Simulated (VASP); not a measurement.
## TiC: stress against strain

TiC (rock salt, Fm-3m, 10.178 Å³/atom and stress up to 0.10 GPa in the relaxed cell, cube axes along x, y and z) under a strain ε along a cube axis (axis z), the other axes held. PBE in VASP (plane waves, PAW), 600 eV, 18×18×18 Γ-centred mesh, Methfessel-Paxton smearing 0.10 eV; ions are relaxed, or left where forces stay under 0.02 eV/Å, within the symmetry of each cell. Stress is positive for a compressed cell.

Here s stands for strain and y for stress zz.

```csv
strain (%),stress zz (GPa)
-1.50,8.21
-1.00,5.30
-0.50,2.53
0.00,-0.10
0.50,-2.58
1.00,-4.93
1.50,-7.14
3.00,?
```

Q: Fit y against s with a straight line, and predict the withheld value at s = 3.00.

A: Means: s 0, y 0.184. About the means, the sum of products is -35.810 and the sum of squares of s is 7.0000; the slope is their ratio. Least squares gives y = 0.184 - 5.1157·s. Residuals (row less fit): 0.352, 0.000, -0.212, -0.284, -0.206, 0.002, 0.350; standard error 0.288 (degrees of freedom: 5). The slope gives the elastic constant C11 = about 510 GPa. At the withheld row, y = 0.184 - 5.1157 × 3.0 = -15.163 GPa. The calculation gives -13.00 GPa, 2.163 GPa above the prediction (10.2 % of the range of y in the table). The row lies outside the fitted rows, so this is an extrapolation. From the scatter of the fitted rows alone, a prediction at this place has a standard error of 0.449 GPa, so the miss is 4.8 times that.

A polynomial of degree 2 through the 12 other runs of the series gives -12.91 there, so most of the miss is curvature that the fit leaves out. In a metal these values are sensitive to mesh and smearing; energies are taken to zero smearing, stresses follow the free energy. The runs aren't spin-polarised. Rows are the converged runs of the series near zero and its far end; series whose fitted rows scatter by over a few per cent of the range, as at a crossing or softening among them, aren't shown in this form, nor equations of state whose B0' disagrees with the runs' pressures. Most that stay on the fit to the last digits aren't either.
